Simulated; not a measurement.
Starting geometry of a relaxation of a model of amorphous Si24O48W, as a relaxation without the moments of this run left it. It is a model cell: composition and starting density were chosen by hand, and all elements were melted together. Formal charges leave 6 electrons over.

```yaml
crystal:
  lattice:
    - [9.45960, -0.64236, 0.22605]
    - [-0.64236, 11.26619, 0.14618]
    - [0.22605, 0.14618, 10.40886]
  atoms:
    - { symbol: Si, position: [0.83066, 0.81365, 0.27368] }
    - { symbol: Si, position: [0.64814, 0.14467, 0.05726] }
    - { symbol: Si, position: [0.51735, 0.77033, 0.64289] }
    - { symbol: Si, position: [0.48293, 0.34106, 0.75571] }
    - { symbol: Si, position: [0.83189, 0.41397, 0.51423] }
    - { symbol: Si, position: [0.12462, 0.93927, 0.84695] }
    - { symbol: Si, position: [0.02183, 0.45424, 0.00798] }
    - { symbol: Si, position: [0.27152, 0.84506, 0.08182] }
    - { symbol: Si, position: [0.64048, 0.40007, 0.98264] }
    - { symbol: Si, position: [0.26783, 0.19222, 0.76116] }
    - { symbol: Si, position: [0.89142, 0.07032, 0.17169] }
    - { symbol: Si, position: [0.31164, 0.97328, 0.35284] }
    - { symbol: Si, position: [0.62806, 0.94736, 0.43527] }
    - { symbol: Si, position: [0.01451, 0.66196, 0.43693] }
    - { symbol: Si, position: [0.44785, 0.46802, 0.29470] }
    - { symbol: Si, position: [0.54117, 0.52111, 0.56656] }
    - { symbol: Si, position: [0.97065, 0.24297, 0.66715] }
    - { symbol: Si, position: [0.20957, 0.81031, 0.59468] }
    - { symbol: Si, position: [0.55023, 0.81498, 0.94072] }
    - { symbol: Si, position: [0.37505, 0.20664, 0.21647] }
    - { symbol: Si, position: [0.67219, 0.62386, 0.10946] }
    - { symbol: Si, position: [0.18733, 0.59276, 0.20364] }
    - { symbol: Si, position: [0.87044, 0.17229, 0.41599] }
    - { symbol: Si, position: [0.31242, 0.35992, 0.01109] }
    - { symbol: O, position: [0.28985, 0.11345, 0.32433] }
    - { symbol: O, position: [0.14985, 0.88604, 0.99102] }
    - { symbol: O, position: [0.85388, 0.18259, 0.77714] }
    - { symbol: O, position: [0.80121, 0.71289, 0.16465] }
    - { symbol: O, position: [0.45178, 0.32417, 0.28857] }
    - { symbol: O, position: [0.68348, 0.84560, 0.34338] }
    - { symbol: O, position: [0.30599, 0.50152, 0.22544] }
    - { symbol: O, position: [0.72193, 0.08725, 0.18631] }
    - { symbol: O, position: [0.25887, 0.25929, 0.12112] }
    - { symbol: O, position: [0.69911, 0.90551, 0.93076] }
    - { symbol: O, position: [0.92519, 0.76326, 0.38283] }
    - { symbol: O, position: [0.07825, 0.70589, 0.57215] }
    - { symbol: O, position: [0.18734, 0.85386, 0.73936] }
    - { symbol: O, position: [0.95477, 0.09695, 0.02452] }
    - { symbol: O, position: [0.62889, 0.35966, 0.83015] }
    - { symbol: O, position: [0.81571, 0.30486, 0.41422] }
    - { symbol: O, position: [0.70053, 0.29616, 0.06307] }
    - { symbol: O, position: [0.34509, 0.29052, 0.87022] }
    - { symbol: O, position: [0.35833, 0.75084, 0.58820] }
    - { symbol: O, position: [0.19531, 0.44252, 0.97068] }
    - { symbol: O, position: [0.91824, 0.93320, 0.20833] }
    - { symbol: O, position: [0.73841, 0.06776, 0.44609] }
    - { symbol: O, position: [0.47781, 0.97294, 0.38134] }
    - { symbol: O, position: [0.41949, 0.22484, 0.67205] }
    - { symbol: O, position: [0.44140, 0.50417, 0.44501] }
    - { symbol: O, position: [0.24040, 0.06340, 0.82534] }
    - { symbol: O, position: [0.67067, 0.43786, 0.56025] }
    - { symbol: O, position: [0.44361, 0.46458, 0.69399] }
    - { symbol: O, position: [0.47959, 0.14204, 0.12134] }
    - { symbol: O, position: [0.04253, 0.52015, 0.14833] }
    - { symbol: O, position: [0.21710, 0.91641, 0.48104] }
    - { symbol: O, position: [0.42566, 0.88313, 0.00602] }
    - { symbol: O, position: [0.26755, 0.90067, 0.22434] }
    - { symbol: O, position: [0.59856, 0.65881, 0.59211] }
    - { symbol: O, position: [0.97397, 0.16672, 0.53735] }
    - { symbol: O, position: [0.60485, 0.89405, 0.58405] }
    - { symbol: O, position: [0.92433, 0.37496, 0.63443] }
    - { symbol: O, position: [0.51106, 0.77004, 0.79842] }
    - { symbol: O, position: [0.59064, 0.54688, 0.23158] }
    - { symbol: O, position: [0.96354, 0.15492, 0.28420] }
    - { symbol: O, position: [0.15089, 0.64671, 0.34162] }
    - { symbol: O, position: [0.47434, 0.42300, 0.02400] }
    - { symbol: O, position: [0.73118, 0.52988, 0.00671] }
    - { symbol: O, position: [0.91187, 0.53627, 0.44967] }
    - { symbol: O, position: [0.96688, 0.96232, 0.81761] }
    - { symbol: O, position: [0.56681, 0.70017, 0.03337] }
    - { symbol: O, position: [0.13339, 0.25329, 0.71605] }
    - { symbol: O, position: [0.24755, 0.69957, 0.10107] }
    - { symbol: W, position: [0.80912, 0.05371, 0.89499] }
```

Level of theory: PBE, scalar-relativistic without spin-orbit coupling (plane waves to 420 eV, PAW). Sampling: the zone centre alone; Fermi-Dirac width 0.01 eV; collinear spin, started from moments on atoms (at the end a net moment of 0.0 μB, with unpaired spins of both signs, a broken-symmetry state; no other order was tried). The cell may change its shape at fixed volume.

Cut-offs for bonds: Si-Si 2.60 Å, Si-O 1.92 Å, Si-W 2.74 Å, O-O 1.58 Å, O-W 2.51 Å, W-W 3.04 Å. Two cations that share two anions don't count as bonded, nor two that share one unless they lie closer than Si-Si 2.38 Å, Si-W 2.66 Å, W-W 2.95 Å.

Q: What does the relaxation do?

A: The energy falls by 1 meV/atom in 9 steps, and the largest force component goes from 0.56 to 0.025 eV/Å. Self-consistency was reached. Stress components of up to 1.4 GPa stay. Mean coordination at one set of cut-offs (metal atoms count anions alone where O, N, F or Cl are present): Si 3.92 to 3.92, O 2.02 to 2.02, W 4.00 to 4.00.

Q: Which 12 atoms move most, and how (Å, apart from the cell's own change and a common shift)?

A: 
| atom | dx | dy | dz |
|---|---|---|---|
| O34 | 0.01 | -0.04 | -0.12 |
| O69 | 0.06 | 0.09 | 0.00 |
| O50 | 0.09 | -0.02 | 0.00 |
| O27 | -0.06 | -0.02 | -0.04 |
| O62 | -0.05 | -0.04 | -0.01 |
| W73 | 0.03 | 0.00 | 0.05 |
| O38 | -0.02 | 0.03 | 0.04 |
| O71 | 0.00 | -0.04 | 0.03 |
| Si6 | 0.04 | 0.01 | -0.02 |
| Si11 | 0.00 | 0.01 | 0.05 |
| O32 | 0.00 | 0.03 | 0.03 |
| Si19 | 0.00 | -0.01 | -0.04 |
